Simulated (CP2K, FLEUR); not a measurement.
A FLEUR input for a self-consistent single point of SrP₂Ru₂ (I4/mmm, 5 atoms in the cell) (DFT, PBEsol, all-electron FLAPW (FLEUR), scalar-relativistic valence):

Input of the input generator:

```
scf Sr(PRu)2
&input film=f /
-3.7321788605 3.7321788605 10.5416954568
3.7321788605 -3.7321788605 10.5416954568
3.7321788605 3.7321788605 -10.5416954568
1.0
1.0 1.0 1.0

5
38 0.0000000000 0.0000000000 0.0000000000
15 0.6507600000 0.6507600000 0.0000000000
15 0.3492400000 0.3492400000 0.0000000000
44 0.2500000000 0.7500000000 0.5000000000
44 0.7500000000 0.2500000000 0.5000000000

&comp jspins=1 /
&exco xctyp='PBEs' /
&kpt div1=7 div2=7 div3=7 /
&end /
```

```xml
<?xml version="1.0" encoding="UTF-8" standalone="no"?>
<fleurInput fleurInputVersion="0.39">
   <comment>
      scf Sr(PRu)2                                                                                        
   </comment>
   <calculationSetup>
      <cutoffs Kmax="4.1" Gmax="14.3" GmaxXC="14.3" numbands="0"/>
      <scfLoop itmax="100" minDistance="0.00001" maxIterBroyd="40" imix="Anderson" alpha="0.05" precondParam="0.0" spinf="2.0"/>
      <coreElectrons ctail="T" frcor="F" kcrel="0" coretail_lmax="0"/>
      <xcFunctional name="PBEs" relativisticCorrections="F"/>
      <magnetism jspins="1"/>
      <soc l_soc="F" theta="0.0" phi="0.0" spav="F"/>
      <expertModes spex="0" secvar="F"/>
      <geometryOptimization l_f="T" forcealpha="1.0" forcemix="BFGS" epsdisp="0.00001" epsforce="0.00001"/>
      <ldaU l_linMix="F" mixParam="0.05" spinf="1.0"/>
   </calculationSetup>
   <cell>
      <bzIntegration valenceElectrons="48.0" mode="gauss" fermiSmearingEnergy="0.00367493">
         <kPointListSelection listName="default-1"/>
         <!-- k-points included here -->
         <xi:include xmlns:xi="http://www.w3.org/2001/XInclude" href="kpts.xml"> </xi:include>
      </bzIntegration>
      <!-- symmetry operations included here -->
      <xi:include xmlns:xi="http://www.w3.org/2001/XInclude" href="sym.xml"> </xi:include>
      <bulkLattice scale="1.0">
         <bravaisMatrix>
            <row-1>   -3.7321788604999999     3.7321788604999999    10.5416954567999994</row-1>
            <row-2>    3.7321788604999999    -3.7321788604999999    10.5416954567999994</row-2>
            <row-3>    3.7321788604999999     3.7321788604999999   -10.5416954567999994</row-3>
         </bravaisMatrix>
      </bulkLattice>
   </cell>
   <atomSpecies>
      <species name="Strontium (Sr)" element="Sr" atomicNumber="38">
         <mtSphere radius="2.63" gridPoints="925" logIncrement="0.014"/>
         <atomicCutoffs lmax="10" lnonsphr="8"/>
         <electronConfig flipSpins="F">
            <coreConfig>(1s1/2) (2s1/2) (2p1/2) (2p3/2) (3s1/2) (3p1/2) (3p3/2) (3d3/2) (3d5/2)</coreConfig>
            <valenceConfig>(4s1/2) (4p1/2) (4p3/2) (5s1/2)</valenceConfig>
         </electronConfig>
         <energyParameters s="5" p="5" d="4" f="4"/>
         <lo type="SCLO" l="0" n="4" eDeriv="0"/>
         <lo type="SCLO" l="1" n="4" eDeriv="0"/>
      </species>
      <species name="Phosphorous (P)" element="P" atomicNumber="15">
         <mtSphere radius="1.57" gridPoints="555" logIncrement="0.02"/>
         <atomicCutoffs lmax="6" lnonsphr="4"/>
         <electronConfig flipSpins="F">
            <coreConfig>(1s1/2) (2s1/2) (2p1/2) (2p3/2)</coreConfig>
            <valenceConfig>(3s1/2) (3p1/2) (3p3/2)</valenceConfig>
            <stateOccupation state="(3p1/2)" spinUp="0.5" spinDown="0.5"/>
            <stateOccupation state="(3p3/2)" spinUp="1.0" spinDown="1.0"/>
         </electronConfig>
         <energyParameters s="3" p="3" d="3" f="4"/>
      </species>
      <species name="Ruthenium (Ru)" element="Ru" atomicNumber="44">
         <mtSphere radius="2.42" gridPoints="853" logIncrement="0.015"/>
         <atomicCutoffs lmax="10" lnonsphr="8"/>
         <electronConfig flipSpins="F">
            <coreConfig>(1s1/2) (2s1/2) (2p1/2) (2p3/2) (3s1/2) (3p1/2) (3p3/2) (4s1/2) (3d3/2) (3d5/2)</coreConfig>
            <valenceConfig>(4p1/2) (4p3/2) (5s1/2) (4d3/2) (4d5/2)</valenceConfig>
            <stateOccupation state="(5s1/2)" spinUp="0.5" spinDown="0.5"/>
            <stateOccupation state="(4d3/2)" spinUp="1.4" spinDown="1.4"/>
            <stateOccupation state="(4d5/2)" spinUp="2.1" spinDown="2.1"/>
         </electronConfig>
         <energyParameters s="5" p="5" d="4" f="4"/>
         <lo type="SCLO" l="1" n="4" eDeriv="0"/>
      </species>
   </atomSpecies>
   <atomGroups>
      <atomGroup species="Strontium (Sr)">
         <relPos label="                   1">.0000000000 .0000000000 .0000000000</relPos>
         <force calculate="T" relaxXYZ="TTT"/>
      </atomGroup>
      <atomGroup species="Phosphorous (P)">
         <relPos label="                   2">-.3492400000 -.3492400000 .0000000000</relPos>
         <relPos label="                   3">.3492400000 .3492400000 .0000000000</relPos>
         <force calculate="T" relaxXYZ="TTT"/>
      </atomGroup>
      <atomGroup species="Ruthenium (Ru)">
         <relPos label="                   4">1.000/4.000 -1.000/4.000 1.000/2.000</relPos>
         <relPos label="                   5">-1.000/4.000 1.000/4.000 1.000/2.000</relPos>
         <force calculate="T" relaxXYZ="TTT"/>
      </atomGroup>
   </atomGroups>
   <output dos="F" band="F" slice="F">
      <checks vchk="F" cdinf="F"/>
      <bandDOS minEnergy="-.5*Htr" maxEnergy="0.5*Htr" sigma="0.015" storeEVData="T"/>
      <vacuumDOS vacdos="F" integ="F" star="F" nstars="0" locx1="0.0" locy1="0.0" locx2="0.0" locy2="0.0" nstm="0" tworkf="0.0"/>
      <unfoldingBand unfoldBand="F" supercellX="1" supercellY="1" supercellZ="1"/>
      <plotting iplot="0" polar="F">
         <plot TwoD="T" vec1="  1.0  0.0  0.0" vec2="  0.0  1.0  0.0" vec3="  0.0  0.0  1.0" zero="  0.0  0.0  0.0" file="plot"/>
      </plotting>
      <chargeDensitySlicing numkpt="0" minEigenval="0.0" maxEigenval="0.0" nnne="0" pallst="F"/>
      <specialOutput eonly="F"/>
      <magneticCircularDichroism mcd="F" energyLo="-10.0" energyUp="0.0"/>
   </output>
  <!-- We include the file relax.xml here to enable relaxations (see documentation) -->
  <xi:include xmlns:xi="http://www.w3.org/2001/XInclude" href="relax.xml"> <xi:fallback/> </xi:include>
</fleurInput>
```

Translate this input to CP2K.

One input that does it (others would too):

```
&GLOBAL
  PROJECT run
  RUN_TYPE ENERGY_FORCE
  PRINT_LEVEL LOW
&END GLOBAL
&FORCE_EVAL
  METHOD Quickstep
  STRESS_TENSOR ANALYTICAL
  &DFT
    BASIS_SET_FILE_NAME BASIS_MOLOPT
    POTENTIAL_FILE_NAME GTH_POTENTIALS
    &QS
      METHOD GPW
      EPS_DEFAULT 1E-10
    &END QS
    &MGRID
      CUTOFF 500
      REL_CUTOFF 40
      NGRIDS 5
    &END MGRID
    &SCF
      SCF_GUESS ATOMIC
      EPS_SCF 1E-7
      MAX_SCF 100
      ADDED_MOS 9
      &DIAGONALIZATION
        ALGORITHM STANDARD
      &END DIAGONALIZATION
      &MIXING
        METHOD BROYDEN_MIXING
        ALPHA 0.3
        NBUFFER 8
        BETA 1.5
      &END MIXING
      &SMEAR ON
        METHOD GAUSSIAN
        SIGMA [eV] 0.1
      &END SMEAR
    &END SCF
    &KPOINTS
      SCHEME MONKHORST-PACK 7 7 7
    &END KPOINTS
    &XC
      &XC_FUNCTIONAL
        &PBE
          PARAMETRIZATION PBESOL
        &END PBE
      &END XC_FUNCTIONAL
    &END XC
    &PRINT
      &MO
        EIGENVALUES T
        OCCUPATION_NUMBERS T
        NDIGITS 8
        FILENAME mo
        &EACH
          QS_SCF 0
        &END EACH
        ADD_LAST NUMERIC
      &END MO
      &MULLIKEN OFF
      &END MULLIKEN
    &END PRINT
  &END DFT
  &SUBSYS
    &CELL
      A 6.23858600 0.00000000 0.00000000
      B 3.73765800 4.99498300 0.00000000
      C -4.98812200 -2.49749200 2.79304900
      PERIODIC XYZ
    &END CELL
    &COORD
      Sr       0.00000000     0.00000000     0.00000000
      P        6.49214055     3.25053514     0.00000000
      P        3.48410345     1.74444786     0.00000000
      Ru       1.86882900     2.49749125     1.39652450
      Ru       3.11929300    -0.00000025     1.39652450
    &END COORD
    &KIND Sr
      BASIS_SET DZVP-MOLOPT-SR-GTH-q10
      POTENTIAL GTH-PBE-q10
    &END KIND
    &KIND P
      BASIS_SET DZVP-MOLOPT-SR-GTH-q5
      POTENTIAL GTH-PBE-q5
    &END KIND
    &KIND Ru
      BASIS_SET DZVP-MOLOPT-SR-GTH-q16
      POTENTIAL GTH-PBE-q16
    &END KIND
  &END SUBSYS
  &PRINT
    &FORCES ON
    &END FORCES
    &STRESS_TENSOR ON
    &END STRESS_TENSOR
  &END PRINT
&END FORCE_EVAL
```

Basis settings and potentials, where a program has them, do not carry over. This input uses DFT PBEsol, GPW, DZVP-MOLOPT-SR-GTH basis, GTH-PBE potentials (GTH_POTENTIALS).

The starting cell comes from a database of computed structures (which also holds hypothetical and non-ambient phases and stackings), without a prior relaxation at this level. For this run, on top of that: lattice scaled by 0.98.
